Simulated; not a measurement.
MgO in the rock salt type, held in plane at the (001) lattices named (all of rock salt cells, also for AlN and ZnO, which are wurtzite at ambient conditions) and relaxed along the normal at PBE; compressive side. Left out are strains over 5 %, unequal in-plane strains and gaps under 0.1 eV.

Values marked by level come from PBE (plane waves to 420 eV, PAW); HSE06 (plane waves to 420 eV, PAW). Geometries and values that name no level are of the first. Scalar-relativistic, without spin–orbit coupling; the runs are not spin-polarised; PBE gaps are too small against experiment. HSE06 ran on meshes of its own (7×7×5); its edges and gaps are taken over the mesh and over extra points off it, mostly where PBE has its edges.

```tsv
in-plane lattice of	in-plane strain (%)	HSE06 gap (eV)
AlN	-4.300	6.60
VN	-3.270	6.50
MgO -3 %	-3.000	6.48
MgO -2 %	-2.000	withheld
ZnO -3 %	-1.260	6.30
MgO -1 %	-1.000	6.28
ZnO -2 %	-0.2400	6.20
```

Problem. Fit y = a + b x to the rows shown by least squares, with x the second column and y the third, and predict the withheld row.

Solution. The fit gives a = 6.178 and b = -0.0987, with a root-mean-square miss of 0.003 on the rows shown. At x = -2.000 it predicts 6.38; the run gives 6.38, a miss of 0.00.
